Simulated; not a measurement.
Take BaH2 (space group P-3m1, No. 164; a = 4.0888 Å, c = 3.5016 Å) as the base. Axes: x lies along a and z along c of the hexagonal cell.

Computed with r2SCAN+rVV10 (PAW; 500 eV plane waves; no spin-orbit coupling).

One change was made to it. Results:

```tsv
quantity	base	after
gap character	direct at Γ	direct at Γ
band gap	1.15 eV	1.06 eV
electron mass along z	0.30 mₑ	0.29 mₑ
```

Which change produced these results?
(A) 5 GPa uniaxial compression along z
(B) biaxial strain −2.23 %, plane normal [001]
(C) 1 GPa uniaxial compression along z

C, 1 GPa uniaxial compression along z. For comparison, the band gap in the other runs: 5 GPa uniaxial compression along z gives 0.85 eV; biaxial strain −2.23 %, plane normal [001] gives 0.94 eV.

Effective masses come from finite differences of ±0.01 Å⁻¹. Relaxations keep the symmetry that start and load share; stability was not tested. BaH2 in this structure type is a model phase that may not exist.
